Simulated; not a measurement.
Fault energy of cubic BN on sliding a {111} glide plane along <110>

Cell of 6 layers at fixed height, atoms free along the normal alone. Materials are held in the type named, stable or not.

The numbers are results of PBE (plane waves to 420 eV, PAW), not measurements. Scalar-relativistic, without spin–orbit coupling; PBE gaps are too small against experiment.

| slide (a/2<110>) | γ (mJ/m²) |
|---|---|
| 0.1 | ___ |
| 0.2 | 5450 |
| 0.3 | 8684 |
| 0.4 | 10799 |

Q: Complete the blanks.

A: 
- 0.1, γ (mJ/m²): 1741
